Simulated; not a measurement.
The (210) surface of rock-salt PbTe in its 1x1 cell (cut with top plane Pb + Te, bottom plane Pb + Te), outermost plane spacing 1.47 Å in the ideal cut

These are PBE (plane waves to 420 eV, PAW) values and carry that method's errors.

Set-up: 18 atoms, Pb9Te9, 11.8 Å thick at the start; mesh 5x4x1; 0.025 eV smearing; dipole correction on; all atoms relaxed; held to the part of the start's symmetry that mesh and held atoms allow; no spin, no spin-orbit, no U.

- surface energy (mean of both faces): 0.23 J/m²
- surface energy before relaxation: 0.34 J/m²
- ionisation potential (bulk valence edge below the top vacuum level): 4.36 eV
- electron affinity (the ionisation potential less the bulk band gap): 3.53 eV
- gap of the slab on its k-mesh: 1.27 eV
- highest filled level below the top vacuum level: 4.77 eV
- energy released by relaxation: 0.67 eV
- cost: very roughly 25 core-minutes
